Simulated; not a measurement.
The reference is Co in the hcp (Mg type) structure (space group P6_3/mmc, No. 194; a = 2.456 Å, c = 3.972 Å; ferromagnetic; relaxed with 0.1 eV smearing). Axes: x lies along a and z along c of the hexagonal cell.

The values are results of PBEsol, no spin-orbit coupling, not measurements.

Strains are applied to the cell and any free atomic positions relax.

One change was made to it. Results:

| quantity | base | after |
|---|---|---|
| energy relative to the base (free energy F) | 0 meV/atom | +20 meV/atom |
| largest site moment | 1.63 μB | 1.63 μB |

Question: Name the change that was made.
(A) strain tensor (xx, yy, zz, yz, xz, xy) = (+0.44, −0.77, +0.53, +1.47, −0.74, −0.60) %
(B) isotropic strain −1.23 %
(C) tensor shear ε_yz = +3.81 %

Answer: C, tensor shear ε_yz = +3.81 %. For comparison, the energy relative to the base in the other runs: strain tensor (xx, yy, zz, yz, xz, xy) = (+0.44, −0.77, +0.53, +1.47, −0.74, −0.60) % gives +5.1 meV/atom; isotropic strain −1.23 % gives +11 meV/atom.

The magnetic state is the one reached from the starting moments; the real material's order can differ, and small cells can't hold many antiferromagnetic ones. Whether these cells are dynamically stable was not tested. The base started in P-3m1 and relaxed to P6_3/mmc at this level.
